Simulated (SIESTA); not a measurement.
Input and output of a self-consistent single point for KTaO₃ (Pm-3m, 5 atoms in the cell) (SIESTA)

Method: GGA PBEsol, numerical atomic orbitals TZP, PseudoDojo PBEsol standard norm-conserving potentials (rewritten from UPF to PSML) (SIESTA).

This input was run:

```
# files in the folder: K.psml Ta.psml O.psml (PseudoDojo PBEsol standard)
SystemName  KTaO3
SystemLabel KTaO3

NumberOfAtoms                5
NumberOfSpecies              3
%block ChemicalSpeciesLabel
  1 19 K
  2 73 Ta
  3 8 O
%endblock ChemicalSpeciesLabel
LatticeConstant              1.0 Bohr
%block LatticeVectors
     7.549229101    0.000000000    0.000000000
     0.000000000    7.549229101    0.000000000
     0.000000000    0.000000000    7.549229101
%endblock LatticeVectors
AtomicCoordinatesFormat      Bohr
%block AtomicCoordinatesAndAtomicSpecies
     3.774614550    3.774614550    3.774614550  1
     0.000000000    0.000000000    0.000000000  2
     0.000000000    3.774614550    0.000000000  3
     3.774614550    0.000000000    0.000000000  3
     0.000000000    0.000000000    3.774614550  3
%endblock AtomicCoordinatesAndAtomicSpecies

XC.functional                GGA
XC.authors                   PBEsol
PAO.BasisSize                TZP
PAO.EnergyShift              0.01 Ry
MeshCutoff                   300 Ry
%block kgrid.MonkhorstPack
    6   0   0  0.0
    0   6   0  0.0
    0   0   6  0.0
%endblock kgrid.MonkhorstPack
OccupationFunction           FD
ElectronicTemperature        10 K

MaxSCFIterations             150
SCF.Mixer.Method             Pulay
SCF.Mixer.Weight             0.25
SCF.Mixer.History            6
SCF.DM.Tolerance             1.0E-04
Diag.ParallelOverK           true
WriteForces                  true
```

The program printed (abridged):

```
reinit: Reading from file input.fdf

reinit: System Name: KTaO3
reinit: System Label: KTaO3

coor:   Atomic-coordinates input format  =     Cartesian coordinates
coor:                                            (in Bohr units)

siesta: Atomic coordinates (Bohr) and species
siesta:      3.77461   3.77461   3.77461  1        1
siesta:      0.00000   0.00000   0.00000  2        2
siesta:      0.00000   3.77461   0.00000  3        3
siesta:      3.77461   0.00000   0.00000  3        4
siesta:      0.00000   0.00000   3.77461  3        5

siesta: System type = bulk

initatomlists: Number of atoms, orbitals, and projectors:      5    86    89

siesta: ******************** Simulation parameters ****************************
redata: Spin configuration                          = none
redata: Time-Reversal Symmetry                      = T
redata: Number of Atomic Species                    =        3
redata: Mesh Cutoff                                 =   300.0000 Ry
redata: Net charge of the system                    =     0.0000 |e|
redata: Min. number of SCF Iter                     =        0
redata: Max. number of SCF Iter                     =      150
redata: SCF convergence failure will abort job
redata: SCF mix quantity                            = Hamiltonian
redata: Mix DM or H after convergence               =   F
redata: Recompute H after scf cycle                 =   F
redata: Mix DM in first SCF step                    =   T
redata: No kicks to SCF
redata: DM Mixing Weight for Kicks                  =     0.5000
redata: Require Harris convergence for SCF          =   F
redata: Harris energy tolerance for SCF             =     0.000100 eV
redata: Require DM convergence for SCF              =   T
redata: DM tolerance for SCF                        =     0.000100
redata: Require EDM convergence for SCF             =   F
redata: EDM tolerance for SCF                       =     0.001000 eV
redata: Require H convergence for SCF               =   T
redata: Hamiltonian tolerance for SCF               =     0.001000 eV
redata: Require (free) Energy convergence for SCF   =   F
redata: (free) Energy tolerance for SCF             =     0.000100 eV
redata: Using DFT-D3 dispersion                     =   F
redata: Using Saved Data (generic)                  =   F
redata: Method of Calculation                       = Diagonalization
redata: Electronic Temperature                      =    10.0000 K
redata: Number of TDED substeps                     =        3
redata: Dynamics option                             = Single-point calculation
redata: Save all siesta data in one NC              =   F
redata: ***********************************************************************

%block SCF.Mixers
  Pulay
%endblock SCF.Mixers

%block SCF.Mixer.Pulay
  # Mixing method
  method pulay
  variant stable

  # Mixing options
  weight 0.2500
  weight.linear 0.2500
  history 6
%endblock SCF.Mixer.Pulay

DM_history_depth set to one: no extrapolation allowed by default for geometry relaxation
Size of DM history Fstack: 1
Total number of electrons:    40.000000
Total ionic charge:    40.000000

* ProcessorY, Blocksize:    1  64

* Orbital distribution balance (max,min):    86    86

k-point displ. along   1 input, could be:     0.00    0.50
k-point displ. along   2 input, could be:     0.00    0.50
k-point displ. along   3 input, could be:     0.00    0.50
 Kpoints in:          144 . Kpoints trimmed:          132

siesta: k-grid: Number of k-points = 132
siesta: k-points from Monkhorst-Pack grid
siesta: k-cutoff (effective) =    11.985 Ang
siesta: k-point supercell and displacements
siesta: k-grid:     6     0     0      0.000
siesta: k-grid:     0     6     0      0.000
siesta: k-grid:     0     0     6      0.000

diag: Algorithm                                     = D&C
diag: Parallel over k                               =   F
diag: Use parallel 2D distribution                  =   F
diag: Parallel block-size                           = 64
diag: Parallel distribution                         =     1 x     1
diag: Used triangular part                          = Lower
diag: Absolute tolerance                            =  0.100E-15
diag: Orthogonalization factor                      =  0.100E-05
diag: Memory factor                                 =  1.0000

superc: Internal auxiliary supercell:     5 x     5 x     5  =     125
superc: Number of atoms, orbitals, and projectors:    625  10750  11125

                        Single-point calculation

superc: Internal auxiliary supercell:     5 x     5 x     5  =     125
superc: Number of atoms, orbitals, and projectors:    625  10750  11125

outcell: Unit cell vectors (Ang):
        3.994880    0.000000    0.000000
        0.000000    3.994880    0.000000
        0.000000    0.000000    3.994880

outcell: Cell vector modules (Ang)   :    3.994880    3.994880    3.994880
outcell: Cell angles (23,13,12) (deg):     90.0000     90.0000     90.0000
outcell: Cell volume (Ang**3)        :     63.7546
new_DM -- step:     1
Initializing Density Matrix...

Attempting to read DM from file... Failed...
DM filled with atomic data:

InitMesh: MESH = 48 x 48 x 48 = 110592
InitMesh: Mesh cutoff (required, used) =   300.000   399.004 Ry

stepf: Fermi-Dirac step function

        iscf     Eharris(eV)        E_KS(eV)     FreeEng(eV)     dDmax    Ef(eV) dHmax(eV)
   scf:    1    -3901.532257    -3925.865017    -3925.865017  2.359072 -3.586654 15.277795
   scf:    2    -3942.132554    -3935.844104    -3935.844104  0.360423 -6.681028  6.772547
   scf:    3    -3937.343200    -3937.074789    -3937.074789  0.058432 -6.207085  1.196418
   scf:    4    -3937.030906    -3937.108950    -3937.108950  0.135964 -6.500085  1.296721
   scf:    5    -3937.026917    -3937.137100    -3937.137100  0.028203 -6.051162  0.912769
   scf:    6    -3937.169315    -3937.172823    -3937.172823  0.009285 -5.745305  0.200305
   scf:    7    -3937.171408    -3937.173780    -3937.173780  0.006801 -5.832991  0.137610
   scf:    8    -3937.174577    -3937.174523    -3937.174523  0.001454 -5.789231  0.017693
   scf:    9    -3937.174544    -3937.174538    -3937.174538  0.000265 -5.793344  0.002174
   scf:   10    -3937.174538    -3937.174538    -3937.174538  0.000042 -5.793964  0.000015

SCF Convergence by DM+H criterion
max |DM_out - DM_in|         :     0.0000423144
max |H_out - H_in|      (eV) :     0.0000147767
SCF cycle converged after 10 iterations

Using DM_out to compute the final energy and forces

siesta: E_KS(eV) =            -3937.1745

siesta: E_KS - E_eggbox =     -3937.1745

siesta: Atomic forces (eV/Ang):
     1   -0.000000   -0.000000   -0.000000
     2   -0.000000   -0.000000   -0.000000
     3   -0.000000    0.000000   -0.000000
     4    0.000000   -0.000000   -0.000000
     5   -0.000000   -0.000000    0.000000
   Tot   -0.000000   -0.000000   -0.000000
   Max    0.000000
   Res    0.000000    sqrt( Sum f_i^2 / 3N )
   Max    0.000000    constrained

Stress tensor Voigt[x,y,z,yz,xz,xy] (kbar):       12.78       12.78       12.78        0.00        0.00        0.00
(Free)E + p*V (eV/cell)    -3937.6830
Target enthalpy (eV/cell)    -3937.1745

siesta: Program's energy decomposition (eV):
siesta: Ebs     =      -883.156273
siesta: Eions   =      5876.860008
siesta: Ena     =      1132.931041
siesta: Ekin    =      1649.196138
siesta: Enl     =        25.442671
siesta: Eso     =         0.000000
siesta: Edftu   =         0.000000
siesta: DEna    =        38.574415
siesta: DUscf   =         3.480572
siesta: DUext   =         0.000000
siesta: Ex      =      -843.004742
siesta: Ec      =       -66.934624
siesta: Exc     =      -909.939366
siesta: Eharris =     -3937.174538
siesta: Etot    =     -3937.174538
siesta: FreeEng =     -3937.174538

siesta: Stress tensor (static) (eV/Ang**3):
siesta:     0.007975    0.000000    0.000000
siesta:     0.000000    0.007975    0.000000
siesta:     0.000000    0.000000    0.007975

siesta: Cell volume =         63.754554 Ang**3

siesta: Pressure (static):
siesta:                Solid            Molecule  Units
siesta:          -0.00008686         -0.00008686  Ry/Bohr**3
siesta:          -0.00797466         -0.00797466  eV/Ang**3
siesta:         -12.77681467        -12.77682081  kBar
```

The run converged in 10 iterations.

The starting cell comes from a database of computed structures (which also holds hypothetical and non-ambient phases and stackings), without a prior relaxation at this level. Values carry the incompleteness of an atom-centred basis.

Cost on one core of a shared machine: roughly 40 s.
